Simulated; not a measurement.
Start of a relaxation of (InAs)7/(CdS)7 wurtzite (11-20) superlattice on InAs (InAs held in this type, which need not be the stable form):

```
CELL_PARAMETERS angstrom
      7.56018     0.00000     0.00000
      0.00000     7.17174     0.00000
      0.00000     0.00000    29.62299
ATOMIC_POSITIONS crystal
  In 0.00000 0.00000 0.00000
  As 0.00000 0.37600 0.00000
  In 0.66667 0.50000 0.00000
  As 0.66667 0.87600 0.00000
  In 0.50000 0.00000 0.07372
  As 0.50000 0.37600 0.07372
  In 0.16667 0.50000 0.07372
  As 0.16667 0.87600 0.07372
  In 0.00000 0.00000 0.14745
  As 0.00000 0.37600 0.14745
  In 0.66667 0.50000 0.14745
  As 0.66667 0.87600 0.14745
  In 0.50000 0.00000 0.22117
  As 0.50000 0.37600 0.22117
  In 0.16667 0.50000 0.22117
  As 0.16667 0.87600 0.22117
  In 0.00000 0.00000 0.29489
  As 0.00000 0.37600 0.29489
  In 0.66667 0.50000 0.29489
  As 0.66667 0.87600 0.29489
  In 0.50000 0.00000 0.36861
  As 0.50000 0.37600 0.36861
  In 0.16667 0.50000 0.36861
  As 0.16667 0.87600 0.36861
  In 0.00000 0.00000 0.44234
  As 0.00000 0.37600 0.44234
  In 0.66667 0.50000 0.44234
  As 0.66667 0.87600 0.44234
  Cd 0.50000 0.00000 0.51376
  S  0.50000 0.37600 0.51376
  Cd 0.16667 0.50000 0.51376
  S  0.16667 0.87600 0.51376
  Cd 0.00000 0.00000 0.58290
  S  0.00000 0.37600 0.58290
  Cd 0.66667 0.50000 0.58290
  S  0.66667 0.87600 0.58290
  Cd 0.50000 0.00000 0.65203
  S  0.50000 0.37600 0.65203
  Cd 0.16667 0.50000 0.65203
  S  0.16667 0.87600 0.65203
  Cd 0.00000 0.00000 0.72117
  S  0.00000 0.37600 0.72117
  Cd 0.66667 0.50000 0.72117
  S  0.66667 0.87600 0.72117
  Cd 0.50000 0.00000 0.79030
  S  0.50000 0.37600 0.79030
  Cd 0.16667 0.50000 0.79030
  S  0.16667 0.87600 0.79030
  Cd 0.00000 0.00000 0.85944
  S  0.00000 0.37600 0.85944
  Cd 0.66667 0.50000 0.85944
  S  0.66667 0.87600 0.85944
  Cd 0.50000 0.00000 0.92857
  S  0.50000 0.37600 0.92857
  Cd 0.16667 0.50000 0.92857
  S  0.16667 0.87600 0.92857
```

Method: PBE (plane waves to 420 eV, PAW). No spin–orbit coupling. Its k-point mesh 4×5×1, Fermi–Dirac width 0.01 eV.

Held fixed: cell quantities a, b, angles; free forces relaxed under 0.02 eV/Å.

Task: What does it relax into, and how much energy is released?

Result: The energy falls by 0.241 eV, and the end has space group Pmc2_1, which the start had and the run cannot lower.

```
CELL_PARAMETERS angstrom
      7.56018     0.00000     0.00000
      0.00000     7.17174     0.00000
      0.00000     0.00000    29.40350
ATOMIC_POSITIONS crystal
  In 0.00024 0.99233 0.99990
  As 0.99805 0.36556 0.99750
  In 0.66642 0.49233 0.99990
  As 0.66861 0.86556 0.99750
  In 0.50767 0.98509 0.07246
  As 0.49400 0.36022 0.07242
  In 0.15899 0.48509 0.07246
  As 0.17266 0.86022 0.07242
  In 0.00342 0.98657 0.14646
  As 0.99713 0.36103 0.14727
  In 0.66325 0.48657 0.14646
  As 0.66953 0.86103 0.14727
  In 0.50226 0.98743 0.22117
  As 0.49808 0.36175 0.22117
  In 0.16441 0.48743 0.22117
  As 0.16859 0.86175 0.22117
  In 0.00342 0.98657 0.29587
  As 0.99713 0.36103 0.29507
  In 0.66325 0.48657 0.29587
  As 0.66953 0.86103 0.29507
  In 0.50767 0.98509 0.36987
  As 0.49400 0.36022 0.36991
  In 0.15899 0.48509 0.36987
  As 0.17266 0.86022 0.36991
  In 0.00024 0.99233 0.44243
  As 0.99805 0.36556 0.44484
  In 0.66642 0.49233 0.44243
  As 0.66861 0.86556 0.44484
  Cd 0.49721 0.01283 0.51475
  S  0.49749 0.38328 0.51504
  Cd 0.16946 0.51283 0.51475
  S  0.16918 0.88328 0.51504
  Cd 0.99339 0.01888 0.58422
  S  0.99440 0.38551 0.58458
  Cd 0.67328 0.51888 0.58422
  S  0.67227 0.88551 0.58458
  Cd 0.49732 0.01819 0.65297
  S  0.49262 0.38640 0.65223
  Cd 0.16934 0.51819 0.65297
  S  0.17404 0.88640 0.65223
  Cd 0.99841 0.01734 0.72117
  S  0.99171 0.38570 0.72117
  Cd 0.66826 0.51734 0.72117
  S  0.67496 0.88570 0.72117
  Cd 0.49732 0.01819 0.78937
  S  0.49262 0.38640 0.79011
  Cd 0.16934 0.51819 0.78937
  S  0.17404 0.88640 0.79011
  Cd 0.99339 0.01888 0.85812
  S  0.99440 0.38551 0.85776
  Cd 0.67328 0.51888 0.85812
  S  0.67227 0.88551 0.85776
  Cd 0.49721 0.01283 0.92759
  S  0.49749 0.38328 0.92729
  Cd 0.16946 0.51283 0.92759
  S  0.16918 0.88328 0.92729
```
